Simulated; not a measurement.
Hypothetical P6_422 BP: response to strain

Start from BP (space group P6_422, No. 181; a hypothetical phase, not in the database extracts checked).

```
CELL_PARAMETERS angstrom
      3.27886     0.00000     0.00000
     -1.63943     2.83957     0.00000
      0.00000     0.00000     6.99543
ATOMIC_POSITIONS crystal
  B  0.00000 0.50000 0.33333
  B  0.50000 0.50000 0.66667
  B  0.50000 0.00000 0.00000
  P  0.00000 0.50000 0.83333
  P  0.50000 0.50000 0.16667
  P  0.50000 0.00000 0.50000
```

Cartesian axes are those of the cell as printed.

Strains are applied to the cell and any free atomic positions relax.

Levels (PAW): PBE (420 eV, no spin-orbit coupling); PBEsol (420 eV, no spin-orbit coupling).

The base cell above is that of PBE; each level relaxes its own structures.

Notes on the quantities. pressure: mean of the normal stresses, compression positive.

```csv
case,"pressure, PBE","pressure, PBEsol"
isotropic strain −1.32 %,7.4 GPa,___
tensor shear ε_xy = −0.85 %,0.0 GPa,0.0 GPa
tensor shear ε_xy = −0.74 %,0.0 GPa,0.0 GPa
tensor shear ε_xz = −1.43 %,0.1 GPa,0.1 GPa
```

Question: One entry is withheld; estimate it.

Answer: 
- isotropic strain −1.32 %, pressure, PBEsol: 7.8 GPa

The two levels differ by at most about 0.4 GPa. They put the cases in the same order.

The mesh was chosen for an insulator and is coarse for the gapless case. No phonon test of stability was made. The base started in P3_121 and relaxed to P6_422 at this level. All final runs are without spin polarisation.
